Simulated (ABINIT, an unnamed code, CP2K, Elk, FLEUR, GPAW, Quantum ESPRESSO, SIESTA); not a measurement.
# AlN (F-43m, 2 atoms in the cell) computed with different codes at matched settings

Self-consistent single point, at a second geometry (lattice scaled by 0.98). First geometry:

```
CELL_PARAMETERS angstrom
      0.00000     2.19382     2.19382
      2.19382     0.00000     2.19382
      2.19382     2.19382     0.00000
ATOMIC_POSITIONS crystal
  Al 0.00000 0.00000 0.00000
  N  0.75000 0.75000 0.75000
```

Shared settings, as the unnamed code writes them: kpoints.mp_grid.grid = 9 9 9; scf.occupations.method = fermi_dirac; scf.occupations.width = 0.0037 Ry. Potentials and cutoffs stand in the table.

```csv
code,model,ΔF from the first geometry (meV/atom),pressure (GPa),gap on the mesh (eV),cutoff
GPAW,"PBE, GPAW PAW datasets PBE (gpaw-data 1.0.1)",39.8,–,3.523,950 eV
Elk,"PBE, all-electron FP-LAPW, Elk's shipped species files, default APW+lo basis",34.9,–,3.504,rgkmax 7
unnamed code,"PBE, PAW files",–,15.25,3.542,30.9 Ry
CP2K,"PBE, GPW, DZVP-MOLOPT-SR-GTH basis, GTH-PBE potentials (GTH_POTENTIALS)",30.6,14.81,3.543,grid 400 Ry
SIESTA,"GGA PBE, numerical atomic orbitals DZP, PseudoDojo PBE standard norm-conserving potentials (rewritten from UPF to PSML)",40.1,17.66,3.519,grid 350 Ry
Quantum ESPRESSO,"PBE, PseudoDojo standard norm-conserving (PBE) pseudopotentials",31.9,15.35,3.541,85 Ry
FLEUR,"PBE, all-electron FLAPW (FLEUR), scalar-relativistic valence",36.4,–,3.550,Kmax 4.5 1/bohr
ABINIT,"PBE, PAW (JTH v2.0 PBE PAW)",35.6,16.40,3.513,26 Ha
```

A dash marks a value that a program does not give, or that is left out as unsure.

Gaps are read on the mesh, which misses the point X, where zincblende AlN has its conduction band minimum, so they lie above the true indirect gap.

The spread over the programs that give each value: ΔF from the first geometry within 9.5 meV/atom; pressure within 2.85 GPa; gap on the mesh within 0.046 eV.

CP2K and SIESTA use small atom-centred bases, whose incompleteness enters pressures, forces and empty levels differently from a plane-wave cutoff. Elk and FLEUR treat all electrons, but the usual bases taken here (sphere radii, linearisation, local orbitals, empty states) were not tested for convergence, so the values are no reference for the others. The unnamed code's pressure is given at a fixed set of plane waves, as the other plane-wave codes print theirs; with its correction for the finite basis it is 15.76 GPa (the shift shows how far the cutoff is from converged). The pressure of GPAW is left out: its cutoff lies under the one at which its stress was checked. In the pressure, SIESTA lies highest.

The starting cell comes from a database of computed structures (which also holds hypothetical and non-ambient phases and stackings), without a prior relaxation at this level. Its lattice was rescaled by a random factor within 2.5 % of one. For this run, on top of that: lattice scaled by 0.98.

Keys are those of the unnamed code.
